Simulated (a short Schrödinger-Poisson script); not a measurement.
## Symmetric double-gate stack, SiO2 on p-type GaAs

Structure: symmetric double-gate stack, SiO2 on p-type GaAs, at 77 K.

```
layer  material  thickness (nm)  Na (cm⁻³)
-----  --------  --------------  ---------
1          SiO2             6.2          -
2          GaAs               3       3e15
3          SiO2             6.2          -
```

The device is made up for the run: typed textbook-type constants, with dimensions and the other settings drawn at random. SiO2: permittivity 3.9, conduction-band edge (eV) 3.17, gap (eV) 9, electron mass (mₑ) 0.5. GaAs: permittivity 12.9, conduction-band edge (eV) 0, gap (eV) 1.424, Nv at 300 K (cm⁻³) 9e18.

Channel valleys (confinement mass, in-plane density-of-states mass, number): Γ 0.067, 0.067, 1. At the gates, both at one voltage, the conduction-band edge of layer 1 lies 3.55 eV − eVg above the Fermi level of the channel. Gaps are held at their typed values at every temperature. Mesh 0.03 nm at interfaces.

From a short Schrödinger-Poisson script (our own, NumPy): 1D Poisson equation in equilibrium, electrons quantum, Hartree (BenDaniel-Duke, 12 states a valley, the channel's in-plane mass for all, wave functions free to enter the dielectric), parabolic valleys, classical holes, full ionisation, no traps, pinning or gate leakage.

```
Vg (V)  electrons (cm⁻²)  C (μF/cm²)  Γ E0 (meV)  Γ E1 (meV)
------  ----------------  ----------  ----------  ----------
0.6              5.20e10       0.552         7.5       848.3
0.75             8.18e11       0.870       -29.2       810.4
0.9              1.63e12       0.872       -58.4       779.8
1.05             2.45e12       0.872       -87.6       749.3
1.2              3.27e12       0.872      -116.8       718.8
1.35             4.08e12       0.872      -145.9       688.3
1.5              4.90e12       0.873      -175.1       657.8
1.65             5.72e12       0.873      -204.3       627.3
1.8              6.54e12       0.873      -233.5       596.8
1.95             7.35e12       0.873      -262.7       566.3
2.1              8.17e12       0.873      -291.9       535.8
2.25             8.99e12       0.873      -321.1       505.3
2.4              9.80e12       0.873      -350.3       474.8
2.55             1.06e13       0.873      -379.5       444.3
```

Gate voltages with under 1e6 electrons/cm² are left out.

Subbands count from the Fermi level. The capacitance is that of both gates.

Above a few 1e12 electrons/cm² a light Γ valley is non-parabolic and upper valleys begin to fill, which the model leaves out.
